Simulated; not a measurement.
Relaxation of the outer planes of the (302) surface of tetragonal indium in its 1x1 cell, outermost plane spacing 0.51 Å in the ideal cut.

The numbers are results of PBE (plane waves to 420 eV, PAW), not measurements.

Set-up: 21 atoms, 10.1 Å thick at the start (thin: spacings change as much in the middle as near the faces, so the relaxation is this slab's own, not that of a thick crystal's surface); mesh 11x3x1; 0.1 eV smearing; dipole correction on; all atoms relaxed; held to the start's symmetry, so lower structures may exist; no spin, no spin-orbit, no U.

```json
[
 {"plane": "1", "atoms": "In", "bulk spacing to the next (Å)": "0.506", "relaxed spacing (Å)": "?", "change (%)": "?", "rumpling (Å)": "0.00"},
 {"plane": "2", "atoms": "In", "bulk spacing to the next (Å)": "0.506", "relaxed spacing (Å)": "0.437", "change (%)": "-13.8", "rumpling (Å)": "0.00"}
]
```

Task: What belongs in the gaps?

Result: 
- 1, relaxed spacing (Å): 0.475
- 1, change (%): -6.1
